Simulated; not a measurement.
Input:

```xyz
3
Lattice="3.2854 0.0000 0.0000 1.6427 2.8452 0.0000 0.0000 0.0000 18.3685" Properties=species:S:1:pos:R:3 pbc="T T T"
Se     3.2854     1.8968     7.4996
W      1.6427     0.9484     9.1843
Se     3.2854     1.8968    10.8690
```

No spin polarisation.

Level of theory: plane-wave PAW DFT at the PBE-D3(BJ) level (unnamed code 420 eV), without spin-orbit coupling, earlier PAW set. Settings: 12×12×1 k-points, 0.05 eV Fermi–Dirac smearing. The cell is a slab with vacuum along z.

Problem. Predict the hole mass, gap character, layer's space group and smallest direct gap.

Solution. The hole mass (in plane) is 0.44 mₑ (at K) and the gap character comes out as indirect, K → K–Γ (47 % along). The layer's space group (with vacuum) is P-6m2 (No. 187) and the smallest direct gap comes out as 1.67 eV.

With W present, leaving out spin-orbit coupling can change the band edges. Effective masses come from finite differences of ±0.01 Å⁻¹. No phonon test of stability was made. The cell was made from WSe$_{2}$ in the 2H-MoS2 type structure (space group P6_3/mmc, No. 194; layered, stacked along the Cartesian z axis) by this change: a free-standing slab of 1 layer (3 atoms, 3 a layer) is cut normal to the stacking axis, with 15 Å of vacuum and the in-plane cell relaxed.
